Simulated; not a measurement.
## Smallest direct gap on the k points sampled of TlF (Pbcm, No. 57) at several levels of theory

No measured value is used here.

| level (code) | value (eV) |
|---|---|
| LDA+SOC | 2.76 |
| BLYP | 3.18 |
| r²SCAN0 | 4.95 |
| Hartree–Fock | 9.66 |

Computed values are for a static lattice. Spin–orbit coupling is included only where a level's name says +SOC; with heavier elements it mostly lowers gaps and can invert bands.  Values are at the measured cell. Cutoffs and k meshes differ between the levels. The program's density-functional and Hartree–Fock values are scalar-relativistic unless marked +SOC, with PAW data made under PBE.

The program is a quantum-chemistry and plane-wave code.
